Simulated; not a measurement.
Start of a relaxation of Pb-slab on SnSe2 (a run towards one local minimum of the spacing) (SnSe2 octahedral (1T); with Se of the lower layer towards Pb of the upper; layers strained to one cell):

```xyz
25
Lattice="6.6232 0.0000 0.0000 -3.3116 5.7358 0.0000 0.0000 0.0000 32.6710" Properties=species:S:1:pos:R:3 pbc="T T T"
Se    -1.1039     5.7358     9.0000
Se     2.2077     3.8239     9.0000
Se    -1.1039     1.9119     9.0000
Sn     0.0000     0.0000    10.5900
Sn     0.0000     3.8239    10.5900
Sn     3.3116     1.9119    10.5900
Se     1.1039     1.9119    12.1800
Se     1.1039     5.7358    12.1800
Se    -2.2077     3.8239    12.1800
Pb     0.0000     0.0000    15.0800
Pb    -1.6558     2.8679    15.0800
Pb     3.3116     0.0000    15.0800
Pb     1.6558     2.8679    15.0800
Pb     0.0000     1.9119    17.9437
Pb    -1.6558     4.7799    17.9437
Pb     3.3116     1.9119    17.9437
Pb     1.6558     4.7799    17.9437
Pb     1.6558     0.9560    20.8073
Pb     0.0000     3.8239    20.8073
Pb     4.9674     0.9560    20.8073
Pb     3.3116     3.8239    20.8073
Pb     0.0000     0.0000    23.6710
Pb    -1.6558     2.8679    23.6710
Pb     3.3116     0.0000    23.6710
Pb     1.6558     2.8679    23.6710
```

The numbers are results of PBE+D3(BJ) (plane waves to 420 eV, PAW), not measurements. Scalar-relativistic, without spin–orbit coupling. Its k-point mesh 6×6×1, Fermi–Dirac width 0.05 eV. A dipole correction is on.

Held fixed: the whole cell; x and y of atoms 18, 19, 20, 21, 22, 23, 24, 25 are held; free forces relaxed under 0.012 eV/Å.

Q: What does it relax into, and how much energy is released?

A: The energy falls by 0.389 eV, and the end has space group P3, which the start had and the run cannot lower; the largest move of an atom within the cell is 0.766 Å (Pb10).

```xyz
25
Lattice="6.6232 0.0000 0.0000 -3.3116 5.7358 0.0000 0.0000 0.0000 32.6710" Properties=species:S:1:pos:R:3 pbc="T T T"
Se    -1.0659     5.7373     8.8209
Se     2.1900     3.7903     8.8209
Se    -1.1241     1.9441     8.8209
Sn     0.0000     0.0000    10.3320
Sn     0.0000     3.8239    10.4415
Sn     3.3116     1.9119    10.4374
Se     1.1037     1.9132    12.1465
Se     1.1029     5.7350    12.1465
Se    -2.2065     3.8234    12.1465
Pb     0.0000     0.0000    14.3142
Pb    -1.6048     2.7725    15.0429
Pb     3.2035     0.0035    15.0429
Pb     1.7129     2.9598    15.0429
Pb     0.0120     1.9076    17.9607
Pb    -1.6656     4.7716    17.9607
Pb     3.3116     1.9119    18.0114
Pb     1.6535     4.7924    17.9607
Pb     1.6558     0.9560    21.0214
Pb     0.0000     3.8239    20.9962
Pb     4.9674     0.9560    21.0214
Pb     3.3116     3.8239    21.0214
Pb     0.0000     0.0000    23.9519
Pb    -1.6558     2.8679    23.9521
Pb     3.3116     0.0000    23.9521
Pb     1.6558     2.8679    23.9521
```
